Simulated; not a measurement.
The reference is SrIF (space group P4/nmm, No. 129; a = 4.200 Å, c = 8.917 Å; a cell from a computed database, its experimental status unchecked; layered, stacked along the Cartesian z axis).

Modification: a hydrostatic pressure of 0.7 GPa.

Levels (PAW): PBEsol (420 eV, no spin-orbit coupling); r2SCAN (500 eV, no spin-orbit coupling); HSE06 (420 eV, without spin-orbit coupling).

At the geometry relaxed with PBEsol, these levels gave the following band gaps, in shuffled order: (a) 5.36 eV, (b) 4.22 eV, (c) 4.86 eV.

**Question.** Match each gap to its level.

**Answer.** (a) HSE06; (b) PBEsol; (c) r2SCAN.

Single points use the geometry relaxed with PBEsol. Spin-orbit coupling, missing from the scalar runs, can matter with I. Load acts through the strain it causes; cell and atoms are relaxed under it. Stability against distortions was not tested. No dispersion term is included in the PBEsol runs.
